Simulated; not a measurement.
Start from WSe2 in the 2H-MoS2 type structure (space group P6_3/mmc, No. 194; a = 3.2999 Å, c = 13.1513 Å; layered, stacked along the Cartesian z axis).

Calculations: r2SCAN+rVV10 (PAW; 500 eV plane waves; scalar-relativistic without spin-orbit coupling).

One change was made to it. Results:

| quantity | base | after |
|---|---|---|
| band gap | 1.12 eV | zero |
| lattice parameter a | 3.300 Å | 3.799 Å |
| c/a ratio | 3.985 | 3.465 |

Which change produced these results?
A. W → Te
B. Se → S
C. W → Pt

A, W → Te. For comparison, the lattice parameter a in the other runs: W → Pt gives 3.591 Å; Se → S gives 3.170 Å.

With Te and W present, leaving out spin-orbit coupling can change the band edges. Stability against distortions was not tested. As relaxed here, TeSe2 and PtSe2 are hypothetical phases, not in the database extracts checked. All final runs are without spin polarisation. PtSe2 changed shape or symmetry markedly on relaxing and may have left the parent's structure type. PtSe2 has a high density of states at the Fermi level and may be magnetic at this level. The zero or small gap of TeSe2 can change with the level of theory.
